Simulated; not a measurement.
## CsCl-type PdIn: properties by level of theory

```
level (code)                   lattice parameter a (Å)  bulk modulus (GPa)  enthalpy of formation (eV/atom)
-----------------------------  -----------------------  ------------------  -------------------------------
RPBE                               (withheld)                95.1                       (withheld)
rVV10                              (withheld)                 103                           -0.449
B3LYP (VWN-RPA form)               (withheld)                 104                           -0.594
```

### Question
Some entries are withheld; supply them.

### Answer

- RPBE, lattice parameter a (Å): 3.340
- RPBE, enthalpy of formation (eV/atom): -0.467
- rVV10, lattice parameter a (Å): 3.331
- B3LYP (VWN-RPA form), lattice parameter a (Å): 3.333

Caveats: indium, which serves as a reference element, has a cell well above its measured volume (RPBE, and more so B3LYP). The program's density-functional and Hartree–Fock values are scalar-relativistic unless marked +SOC, with PAW data made under PBE.

The crystal itself was run without spin with RPBE, rVV10, B3LYP (VWN-RPA form); a magnetic state was not tried in these runs.

The computed numbers hold no vibrational or temperature effects.
